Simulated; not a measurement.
# Sensitivity of a calculation on TiSi2 (Immm, 3 atoms in the cell) to its settings

```
TiSi2
1.0
   -1.48289     1.72377     4.24073
    1.48289    -1.72377     4.24073
    1.48289     1.72377    -4.24073
Ti Si
1 2
Direct
  0.00000   0.00000   0.00000
  0.32992   0.32992   0.00000
  0.67008   0.67008   0.00000
```

Base run A: r2SCAN, default PAW files made with PBE, self-consistent single point.

Its settings: kpoints.mp_grid.grid = 12 12 12; hamiltonian.xc = r2scan; hamiltonian.pseudopotentials = {kind: paw} (the program's default PAW files); scf.occupations.method = gaussian; scf.occupations.width = 0.272 eV.

The starting cell comes from a database of computed structures (which also holds hypothetical and non-ambient phases and stackings), without a prior relaxation at this level. Its lattice was rescaled by a random factor within 2.5 % of one. Spin polarisation is off. In the base run, with a pressure of about -5 GPa the cell is away from its equilibrium volume at this level. The program's pressure includes its estimate of the finite-basis (Pulay) stress.

ΔF is the free energy per atom less that of run A. A dash stands where there is no value to compare (another energy zero or no entropy term, no result, no spin, no clean gap, or a mesh too coarse for one). Total energies depend on the potentials, the functional and any Hubbard or dispersion term, so they are compared only between runs that share all of them.

These are the values that this program gave, and no reference.

Runs:
- B: hamiltonian.dispersion: default → d3bjatm [r2SCAN-D3BJ-ATM]
- C: kpoints.mp_grid.grid: 12 12 12 → 8 8 8; scf.occupations.width: 0.272 eV → 0.3 eV
- D: kpoints.mp_grid.grid: 12 12 12 → 10 10 10
- E: scf.convergence.dr2_threshold: default (1e-07 eV) → 1e-08 eV
- F: cell doubled along axis 3, opposed starting moments (1 -1 0 -0 0 -0 μB); kpoints.mp_grid.grid: 12 12 12 → 12 12 6; magnetization.spin_polarized: default → true
- G: scf.mixing.preconditioner: default (the program chose Kerker) → kerker; scf.mixing.q_tf: default → 1.5
- H: scf.mixing.algorithm: default (the program chose MSR1) → anderson; scf.mixing.beta: default → 0.7

| run | ΔF (meV/atom) | pressure (GPa) | largest force (eV/Å) | k-points | valence electrons |
|---|---|---|---|---|---|
| A | 0.00 | -4.94 | 0.030 | 280 | 20 |
| B | – | -6.78 | 0.028 | 280 | 20 |
| C | 3.0 | -4.87 | 0.060 | 95 | 20 |
| D | 0.97 | -4.98 | 0.010 | 171 | 20 |
| E | 0.00 | -4.94 | 0.030 | 280 | 20 |
| F | 0.00 | -4.94 | 0.030 | 242 | 40 |
| G | 0.00 | -4.94 | 0.030 | 280 | 20 |
| H | 0.00 | -4.94 | 0.030 | 280 | 20 |

Run D against A: The free energy stays essentially unchanged (within 1 meV/atom), the pressure stays near -4.98 GPa while the xx stress (positive for compression) goes from -4.02 to -4.52 GPa and the largest force goes from 0.030 to 0.010 eV/Å.

Run C against A: The free energy goes up by 3.0 meV/atom, the pressure stays near -4.87 GPa while the xx stress (positive for compression) goes from -4.02 to -3.14 GPa and the largest force goes from 0.030 to 0.060 eV/Å.

Keys are those of the program.
